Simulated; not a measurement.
## BaTe, response to strain

Consider BaTe in the rock salt structure (space group Fm-3m, No. 225; a = 7.064 Å).

Strains are applied to the cell and any free atomic positions relax.

The values are results of PBE, PAW, 420 eV (no spin-orbit coupling), not measurements.

Notes on the quantities. hole mass: degenerate bands, along [100].

```csv
case,electron mass,pressure,hole mass
base,"1.3 mₑ along k, 0.28 mₑ across (at X)",0.0 kbar,"0.16, 1.3, 1.3 mₑ (at Γ)"
isotropic strain −3.00 %,"1.3 mₑ along k, 0.25 mₑ across (at X)",31.9 kbar,"0.15, 1.2, 1.2 mₑ (at Γ)"
isotropic strain −1.50 %,"1.3 mₑ along k, 0.27 mₑ across (at X)",14.3 kbar,"0.16, 1.3, 1.3 mₑ (at Γ)"
isotropic strain −1.00 %,"1.3 mₑ along k, 0.27 mₑ across (at X)",?,"0.16, 1.3, 1.3 mₑ (at Γ)"
isotropic strain −0.50 %,"1.3 mₑ along k, 0.28 mₑ across (at X)",?,"0.16, 1.3, 1.3 mₑ (at Γ)"
isotropic strain +0.50 %,"1.3 mₑ along k, 0.29 mₑ across (at X)",-4.1 kbar,"0.17, 1.4, 1.4 mₑ (at Γ)"
isotropic strain +1.00 %,"1.3 mₑ along k, 0.29 mₑ across (at X)",-8.0 kbar,"0.17, 1.4, 1.4 mₑ (at Γ)"
isotropic strain +1.50 %,"1.3 mₑ along k, 0.29 mₑ across (at X)",-11.6 kbar,"0.17, 1.4, 1.4 mₑ (at Γ)"
isotropic strain +2.00 %,"1.4 mₑ along k, 0.30 mₑ across (at X)",?,"0.17, 1.4, 1.4 mₑ (at Γ)"
isotropic strain +2.50 %,"1.4 mₑ along k, 0.30 mₑ across (at X)",?,"0.17, 1.4, 1.4 mₑ (at Γ)"
```

**Question.** Fill in the withheld entries from the trend.

**Answer.** 
- isotropic strain −1.00 %, pressure: 9.2 kbar
- isotropic strain −0.50 %, pressure: 4.5 kbar
- isotropic strain +2.00 %, pressure: -14.9 kbar
- isotropic strain +2.50 %, pressure: -18.0 kbar

With Te present, leaving out spin-orbit coupling can change the band edges. The levels and masses belong to the bands next to the band gap. Effective masses come from finite differences of ±0.01 Å⁻¹. Along k means along the line from Γ to the band edge. Stability against distortions was not tested.
